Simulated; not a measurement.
The reference is C (space group R-3, No. 148; a = 6.3180 Å, c = 3.8460 Å (hexagonal axes); a hypothetical phase, not in the database extracts checked).

All numbers come from PBEsol (PAW, no SOC).

Before the change:

| Item | Result |
|---|---|
| Gap between the host's bands | 3.33 eV |
| Gap character | indirect, T → L |

One thing is altered: 0.133 electrons added to each cell, a density of 3.0×10^21 cm⁻³, with a uniform compensating background and a 300 K Fermi–Dirac width; the cell is held fixed and the atoms are relaxed again.

Q: What happens to the Fermi level from band edge, gap between the host's bands and gap character?

A: The Fermi level relative to the doped band's edge (positive inside the band; to 0.05 eV) is +0.45 eV; the gap between the host's bands decreases by 0.05 eV, from 3.33 eV to 3.28 eV; the gap character remains indirect, T → L.

Charged cell with a jellium background: band edges are those of the host's band count, energies are not comparable with the neutral cell, and many-body gap narrowing is missing. Whether these cells are dynamically stable was not tested.
